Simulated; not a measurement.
Consider CsPbBr₃ in the cubic perovskite structure (space group Pm-3m, No. 221; a = 6.0028 Å). Axes: x, y, z lie along the cube axes.

Calculations: PBE (plane waves to 420 eV, PAW, no spin-orbit coupling).

Base values:

| Property | Result |
|---|---|
| Band gap | 1.78 eV |
| Pressure | 0.00 GPa |
| Shortest interatomic distance | 3.001 Å |

The change: uniaxial strain ε_zz = −1.20 %, all other strain components held at zero; the atoms relax in the strained cell.

Question: Predict the new band gap, energy relative to the base, pressure and shortest interatomic distance.

Answer: The band gap shrinks by 0.07 eV (1.78 eV → 1.71 eV); the energy grows by 0.9 meV/atom; the pressure (mean of the normal stresses, compression positive) goes from zero to 0.24 GPa; the shortest interatomic distance falls by 0.036 Å, from 3.001 Å to 2.965 Å.

Spin-orbit coupling, missing from the scalar runs, can matter with Pb. Stability against distortions was not tested. Many cubic perovskites are stable only at high temperature; tilts and polar distortions were not tested. This is not the structure that CsPbBr3 has at room temperature and ambient pressure.

The program is a first-principles code.
